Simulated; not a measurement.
A 96-atom cell of As on the Ga site in wurtzite GaN, charge +2, off equilibrium (a step of a relaxation). Computed with PBE, PAW (plane waves to 420 eV). 2×2×2 shifted k-points, no spin polarisation. The relaxation began from host sites, with small random moves. Other starts of this defect can end lower.

```
96
Lattice="9.655 0.000 0.000 0.000 11.149 0.000 0.000 0.000 10.486" Properties=species:S:1:pos:R:3 pbc="T T T"
As     0.002     1.859     5.221
Ga     0.000     3.705     2.531
Ga     1.599     0.932     2.542
Ga     1.667     4.658     5.265
N      0.001     1.854     1.935
N     -0.003     3.594     4.620
N      1.504     0.989     4.621
N      1.605     4.636     1.977
Ga     0.001     1.859    10.440
Ga    -0.001     3.778     7.855
Ga     1.667     0.896     7.855
Ga     1.612     4.647    10.473
N      0.003     1.859     7.067
N      0.000     3.706     9.803
N      1.606     0.932     9.805
N      1.617     4.643     7.213
Ga    -0.001     7.405     5.247
Ga     0.000     9.280     2.606
Ga     1.609     6.505     2.605
Ga     1.591    10.151     5.271
N      0.001     7.432     1.972
N      0.000     9.275     4.588
N      1.602     6.478     4.587
N      1.607    10.228     1.981
Ga     0.000     7.426    10.483
Ga     0.001     9.272     7.880
Ga     1.615     6.517     7.873
Ga     1.610    10.214    10.476
N      0.001     7.427     7.214
N      0.002     9.290     9.844
N      1.609     6.501     9.839
N      1.606    10.212     7.218
Ga     3.262     1.901     5.265
Ga     3.227     3.723     2.603
Ga     4.830     0.923     2.600
Ga     4.831     4.676     5.244
N      3.212     1.853     1.983
N      3.226     3.716     4.582
N      4.830     0.928     4.591
N      4.829     4.647     1.971
Ga     3.222     1.862    10.477
Ga     3.229     3.729     7.883
Ga     4.827     0.917     7.879
Ga     4.829     4.654    10.484
N      3.223     1.865     7.213
N      3.219     3.716     9.845
N      4.828     0.928     9.845
N      4.827     4.647     7.213
Ga     3.219     7.432     5.239
Ga     3.222     9.289     2.607
Ga     4.830     6.510     2.608
Ga     4.830    10.210     5.250
N      3.216     7.435     1.974
N      3.206     9.313     4.592
N      4.829     6.521     4.586
N      4.830    10.219     1.974
Ga     3.220     7.429    10.484
Ga     3.232     9.275     7.873
Ga     4.830     6.507     7.866
Ga     4.829    10.214    10.484
N      3.219     7.431     7.208
N      3.217     9.291     9.841
N      4.828     6.506     9.836
N      4.829    10.220     7.218
Ga     6.394     1.905     5.269
Ga     6.432     3.724     2.603
Ga     8.057     0.933     2.547
Ga     7.995     4.653     5.262
N      6.448     1.854     1.982
N      6.430     3.716     4.581
N      8.150     0.989     4.626
N      8.054     4.636     1.976
Ga     6.435     1.862    10.476
Ga     6.425     3.727     7.882
Ga     7.994     0.896     7.853
Ga     8.041     4.649    10.472
N      6.433     1.863     7.217
N      6.436     3.714     9.845
N      8.054     0.931     9.805
N      8.039     4.641     7.213
Ga     6.441     7.431     5.240
Ga     6.439     9.288     2.609
Ga     8.047     6.505     2.607
Ga     8.067    10.156     5.272
N      6.443     7.435     1.974
N      6.454     9.314     4.594
N      8.057     6.474     4.589
N      8.052    10.230     1.980
Ga     6.437     7.430    10.484
Ga     6.427     9.275     7.872
Ga     8.042     6.513     7.871
Ga     8.047    10.214    10.475
N      6.440     7.431     7.208
N      6.440     9.291     9.840
N      8.048     6.500     9.838
N      8.053    10.212     7.219
```

Which atoms (counted from 1) feel the largest forces, and how much energy is released by the end of this relaxation?


```
atom     Fx     Fy     Fz  size (eV/Å)
----  -----  -----  -----  -----------
N13   -0.01  -0.01   0.52         0.52
N7     0.37  -0.22  -0.12         0.45
N6     0.05   0.37  -0.16         0.41
N71   -0.32  -0.19  -0.14         0.40
Ga2    0.04  -0.05   0.37         0.37
Ga20   0.03   0.31  -0.12         0.34
```
Relaxation lowers the energy by 0.050 eV.
